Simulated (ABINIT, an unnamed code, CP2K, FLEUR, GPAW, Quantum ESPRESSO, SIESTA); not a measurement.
# Code comparison for SrClF (P4/nmm, 6 atoms in the cell)

Self-consistent single point.

```yaml
crystal:
  lattice:
    - [4.12963, 0.00000, 0.00000]
    - [0.00000, 4.12963, 0.00000]
    - [0.00000, 0.00000, 6.97661]
  atoms:
    - { symbol: Sr, position: [0.00000, 0.50000, 0.79950] }
    - { symbol: Sr, position: [0.50000, 0.00000, 0.20050] }
    - { symbol: Cl, position: [0.50000, 0.00000, 0.64490] }
    - { symbol: Cl, position: [0.00000, 0.50000, 0.35510] }
    - { symbol: F, position: [0.50000, 0.50000, 0.00000] }
    - { symbol: F, position: [0.00000, 0.00000, 0.00000] }
```

All programs got the same cell, k-point mesh and kind of occupations (in the unnamed code's words: kpoints.mp_grid.grid = 7 7 4; scf.occupations.method = fermi_dirac; scf.occupations.width = 0.01 eV); potentials, basis and cutoffs are each program's usual ones.

```csv
code,model,pressure (GPa),largest force (eV/Å),gap on the mesh (eV),k-points,cutoff
SIESTA,"GGA PBEsol, numerical atomic orbitals DZP, PseudoDojo PBEsol standard norm-conserving potentials (rewritten from UPF to PSML)",-1.03,0.189,5.702,102,grid 300 Ry
Quantum ESPRESSO,"PBEsol, GBRV 1.5 ultrasoft (PBESOL) pseudopotentials",-1.78,0.067,5.775,30,40 Ry
ABINIT,"PBEsol, norm-conserving pseudopotentials (PseudoDojo nc-sr-04 PBEsol standard)",-1.72,0.081,5.780,30,42 Ha
unnamed code,"PBEsol, default PAW files made with PBE",-1.84,0.068,5.772,30,default
FLEUR,"PBEsol, all-electron FLAPW (FLEUR), scalar-relativistic valence",–,0.169,5.794,30,Kmax 3.8 1/bohr
GPAW,"PBEsol, GPAW PAW datasets PBEsol (made by gpaw-setup)",–,0.038,5.787,30,950 eV
CP2K,"PBEsol, GPW, DZVP-MOLOPT-SR-GTH basis, GTH-PBE potentials (GTH_POTENTIALS)",-0.65,0.053,5.882,99,grid 550 Ry
```

Size of the force on each atom (eV/Å):

```csv
code,Sr1,Sr2,Cl3,Cl4,F5,F6
SIESTA,0.189,0.189,0.127,0.127,0.000,0.000
Quantum ESPRESSO,0.067,0.067,0.013,0.013,0.000,0.000
ABINIT,0.081,0.081,0.012,0.012,0.000,0.000
unnamed code,0.068,0.068,0.015,0.015,0.000,0.000
FLEUR,0.169,0.169,0.022,0.022,0.000,0.000
GPAW,0.038,0.038,0.016,0.016,0.000,0.000
CP2K,0.053,0.053,0.026,0.026,0.000,0.000
```

A dash marks a value that a program does not give, or that is left out as unsure.

Gaps are read on the mesh.

The spread over the programs that give each value: pressure within 1.19 GPa; largest force within 0.151 eV/Å; gap on the mesh within 0.180 eV.

The starting cell comes from a database of computed structures (which also holds hypothetical and non-ambient phases and stackings), without a prior relaxation at this level.

Question: Why do the programs differ, and what cannot be compared?

Answer: Differences of this kind can come from the potentials, where these differ, and from what each basis and cutoff leave unconverged. The zero of total energies and Fermi levels follows the potentials and each program's conventions, so they are not compared here. SIESTA and CP2K use small atom-centred bases, whose incompleteness enters pressures, forces and empty levels differently from a plane-wave cutoff. FLEUR treats all electrons, but the usual bases taken here (sphere radii, linearisation, local orbitals, empty states) were not tested for convergence, so the values are no reference for the others. The unnamed code's pressure is given at a fixed set of plane waves, as the other plane-wave codes print theirs; with its correction for the finite basis it is -1.62 GPa (the shift of 0.22 GPa shows how far the cutoff is from converged). The pressure of GPAW is left out: its cutoff lies under the one at which its stress was checked. The programs reduce the same mesh by symmetry to different extents, which changes the work and not the result.

The unnamed code is a first-principles code.

Keys are those of the unnamed code.
